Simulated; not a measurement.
## ZnSiP2, pressure series

Base system: ZnSiP$_{2}$ in the chalcopyrite structure (space group I-42d, No. 122; a = 5.3531 Å, c = 10.4452 Å).

Cell and atoms are relaxed at each pressure.

Computed with PBEsol, no spin-orbit coupling.

| pressure (GPa) | band gap (eV) |
|---|---|
| -2 | 1.21 |
| -1 | ? |
| 0 | 1.16 |
| 0.9 | 1.14 |
| 2.1 | 1.11 |
| 4.5 | 1.05 |
| 9 | 0.96 |
| 15 | 0.84 |

**Question.** Fit E_g = E₀ + αP + βP² to the rows shown and predict the withheld row.

**Answer.** Least squares on the printed values gives E₀ = 1.16 eV, α = -24.5 meV/GPa, β = 0.21 meV/GPa² (largest residual 0.00 eV); this predicts 1.18 eV, and the run gives 1.19 eV, in agreement.

Load acts through the strain it causes; cell and atoms are relaxed under it. No phonon test of stability was made. Competing high-pressure phases were not computed.
